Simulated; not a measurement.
BAs, element substitutions

The parent structure is BAs in the zinc blende structure (space group F-43m, No. 216; a = 4.7839 Å).

Each row replaces one element on all its sites; cell and atoms are relaxed.

Method: r2SCAN (PAW, no spin-orbit coupling).

```json
[
 {"variant": "base", "band gap": "1.38 eV", "shortest interatomic distance": "2.071 Å"},
 {"variant": "As → P", "band gap": "1.41 eV", "shortest interatomic distance": "1.964 Å"},
 {"variant": "As → Ga", "band gap": "zero", "shortest interatomic distance": "2.125 Å"},
 {"variant": "B → Be", "band gap": "zero", "shortest interatomic distance": "2.233 Å"}
]
```

Whether these cells are dynamically stable was not tested. As relaxed here, GaB and BeAs are hypothetical phases, not in the database extracts checked. All final runs are without spin polarisation. An odd electron count without spin: BeAs.
